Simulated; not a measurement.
# GaCuSe2, pressure series

Start from GaCuSe2 in the chalcopyrite structure (space group I-42d, No. 122).

GaCuSe₂ is modelled in the tetragonal space group I-42d (No. 122), the chalcopyrite structure, Pearson symbol tI16. Cell: a = b = 5.672 Å, c = 11.263 Å, α = β = γ = 90.00°. Ga on 4b sees 4 Se at 2.471 Å (tetrahedral). Cu on 4a sees 4 Se at 2.430 Å (tetrahedral). Se on 8d sees 2 Cu at 2.430 Å and 2 Ga at 2.471 Å (tetrahedral). (Neighbours: up to the widest gap in distance over summed covalent radii, below 1.35, at either atom; cation-cation and far metal-metal contacts left out.)
(The calculation used a cell of 8 atoms; values per cell refer to that cell.)

Cell and atoms are relaxed at each pressure.

The values are results of PBE (plane waves to 420 eV, PAW, scalar-relativistic without spin-orbit coupling), not measurements.

Notes on the quantities. enthalpy: H = E + PV relative to the base's energy.

```csv
change,band gap,volume per atom,enthalpy
base,zero,22.64 Å³,–
pressure 2.1 GPa,0.12 eV,21.92 Å³,+0.29 eV/atom
pressure 4.5 GPa,0.25 eV,21.24 Å³,+0.62 eV/atom
pressure 9 GPa,0.48 eV,20.21 Å³,+1.20 eV/atom
pressure 15 GPa,0.73 eV,19.17 Å³,+1.93 eV/atom
pressure 22.5 GPa,1.01 eV,18.18 Å³,+2.81 eV/atom
```

Load acts through the strain it causes; cell and atoms are relaxed under it. Stability against distortions was not tested. Competing high-pressure phases were not computed. The final runs are not spin-polarised. The zero or small gap of GaCuSe2 can change with the level of theory.

The program is a code for electronic structure.
